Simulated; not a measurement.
PBE against r2SCAN: KBr, uniaxial stress, 3 GPa compression along x

The reference is KBr in the rock salt structure (space group Fm-3m, No. 225; a = 6.705 Å). Axes: x, y, z lie along the cube axes.

(Cell as relaxed with PBE.)

Levels (PAW): PBE (420 eV, no SOC); r2SCAN (500 eV, spin-orbit coupling left out).

Each level relaxes its own structure.

| base | PBE | r2SCAN |
|---|---|---|
| volume per atom | 37.68 Å³ | 36.07 Å³ |
| lattice parameter a | 12.671 bohr | 12.488 bohr |
| band gap | 4.31 eV | 5.07 eV |

It is then changed as follows: uniaxial stress, 3 GPa compression along x, with the cell and atoms free to relax against it.

```csv
quantity,PBE,r2SCAN
energy relative to the base (free energy F),+20 meV/atom,(withheld)
volume per atom,35.98 Å³,(withheld)
band gap,4.39 eV,(withheld)
```

Task: Given the PBE results, estimate those of r2SCAN.

Result: 
- energy relative to the base (free energy F), r2SCAN: +16 meV/atom
- volume per atom, r2SCAN: 34.55 Å³
- band gap, r2SCAN: 5.14 eV

PBE's energy relative to the base lies 3.6 meV/atom above r2SCAN's; PBE's volume per atom lies 1.43 Å³ above r2SCAN's (4.1 %); PBE's band gap lies 0.75 eV below r2SCAN's. Neither level is exact; r2SCAN is the comparison here, not a measurement.

Load acts through the strain it causes; cell and atoms are relaxed under it. Gaps are read on the SCF mesh and a high-symmetry path. Stability under load was not tested beyond the relaxation.
